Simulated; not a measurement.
**MoTe2, thickness series**

The parent structure is MoTe2 in the 2H-MoS2 type structure (space group P6_3/mmc, No. 194; a = 3.497 Å, c = 13.697 Å; layered, stacked along the Cartesian z axis).

Free-standing slabs (3 atom(s) a layer) normal to the stacking axis with 15 Å of vacuum; in-plane cell relaxed.

Levels (PAW, earlier PAW set): PBE-D3(BJ) (420 eV, without spin-orbit coupling); r2SCAN (500 eV, without spin-orbit coupling); HSE06 (420 eV, no SOC); PBE+SOC (420 eV, spin-orbit coupling included).

Band gaps by level, all at the geometries relaxed with PBE-D3(BJ):

```csv
case,PBE-D3(BJ),r2SCAN,HSE06,PBE+SOC
base,0.60 eV,0.71 eV,0.98 eV,0.59 eV
1 layer,1.19 eV,1.27 eV,1.63 eV,1.05 eV
2 layers,0.83 eV,0.95 eV,1.25 eV,0.83 eV
3 layers,0.72 eV,0.86 eV,1.12 eV,–
```

Single points use the geometry relaxed with PBE-D3(BJ). HSE06 was sampled on its mesh, a few special points and the semilocal edge points, so its gap is an upper bound. The spin-orbit shifts are approximate. Spin-orbit coupling, missing from the scalar runs, can matter with Te. No phonon test of stability was made. The program warned that a D3 coordination switch lies within reach, so dispersion energies are less smooth here.
